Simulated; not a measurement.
Unnamed-code run on In (P6_3/mmc, 4 atoms in the cell): self-consistent single point.

Method of the run: PBEsol, default PAW files made with PBE (plane waves; the unnamed code).

```xyz
4
Lattice="3.3505 0.0000 0.0000 -1.6752 2.9016 0.0000 0.0000 0.0000 10.7801" Properties=species:S:1:pos:R:3 pbc="T T T"
In     0.0000     0.0000     0.0000
In     0.0000     0.0000     5.3901
In     0.0000     1.9344     2.6950
In     1.6752     0.9672     8.0851
```

Reference input (self-consistent single point, DFT, PBEsol, plane waves, default PAW files made with PBE): kpoints.mp_grid.grid = 11 11 3; hamiltonian.xc = pbesol; hamiltonian.pseudopotentials = {kind: paw} (the program's default PAW files); scf.occupations.method = cold; scf.occupations.width = 0.2 eV. This run's input differs from it in these lines:

Unnamed-code input:
```diff
@@ -17,3 +17,3 @@
 scf:
-  occupations: { method: cold, width: 0.2 }
+  occupations: { method: cold, width: 0.1 }
 output:
```

Output (repeated stretches shortened):

```
SCF iter   1: F=—  HF=-22101.640863 eV  |F-HF|=—  |Δ(HF+E_count)|=         —  Δρ=2.88e-3  dr2=9.06e-3  ethr=1.77e-3  ⟨swp⟩=6.5  Hψ=4339  notcnv=0
all-band conjugate gradients solve this SCF's bands
preconditioner: auto → Kerker (q_TF=auto, 2.428 Å⁻¹)
SCF iter   2: F=—  HF=-22101.631531 eV  |F-HF|=—  |Δ(HF+E_count)|=   9.33e-3  S|Δr|=    0.00e0  Δρ=1.40e-3  dr2=2.60e-3  ethr=1.74e-5  ⟨swp⟩=2.0  Hψ=2078  notcnv=0
   [... lines left out ...]
SCF iter   5: F=—  HF=-22101.630420 eV  |F-HF|=—  |Δ(HF+E_count)|=   5.53e-5  S|Δr|=    0.00e0  Δρ=1.49e-4  dr2=1.87e-5  ethr=2.60e-7  ⟨swp⟩=2.9  Hψ=1785  notcnv=0
SCF iter   6: F=—  HF=-22101.630413 eV  |F-HF|=—  |Δ(HF+E_count)|=   7.24e-6  S|Δr|=    0.00e0  Δρ=2.41e-5  dr2=4.86e-7  ethr=3.60e-8  ⟨swp⟩=2.0  Hψ=1702  notcnv=0
SCF iter   7: F=-22101.630413 eV  HF=-22101.630413 eV  |F-HF|=4.80e-10  |Δ(HF+E_count)|=   2.20e-7  S|Δr|=    0.00e0  Δρ=1.41e-6  dr2=2.74e-9  ethr=1.92e-10  ⟨swp⟩=7.4  Hψ=4636  notcnv=0
SCF 1 converged in 7 iterations: F = -22101.630413 eV  dr2 = 2.74e-9
Stability not checked (fill_not_monotonic)
Free energy (F): -22101.630413 eV
Internal energy: -22101.628438 eV  (E = F + TS)
E sigma→0 (E₀):  -22101.629754 eV
Entropy (-TS):   -0.001975 eV (-0.494 meV/atom)
Fermi energy:    10.022746 eV
--- Forces (eV/Å), atoms counted from 1 ---
  atom   1  In     0.00000000     0.00000000     0.00000000
   [... zero for the other atoms too ...]
--- Stress (GPa, compression-positive) ---
       -1.024942      -0.000000      -0.000000
       -0.000000      -1.024942       0.000000
       -0.000000       0.000000      -1.104098
  P = ⅓ Tr σ = -1.0513 GPa (-10.513 kbar)
  The stress holds the Pulay correction. Without it, at fixed plane waves, as pw.x and ABINIT print it: P = -1.0886 GPa
```

The run converged in 7 iterations. Against the reference run the free energy hardly moves (within 1 meV/atom) and the pressure stays near -1.05 GPa while the zz stress (positive for compression) goes from -0.80 to -1.10 GPa. Both runs use the same 11 × 11 × 3 k-mesh, which was not tested for convergence. In a metal the effects of smearing and mesh are coupled, so this shift in stress may partly reflect the coarse mesh and should not be read as a converged effect of the width.

The starting cell was generated: these elements placed on a structure prototype, without a prior relaxation; it need not be a known phase or ordering of this composition. The unnamed code's pressure includes its estimate of the finite-basis (Pulay) stress.
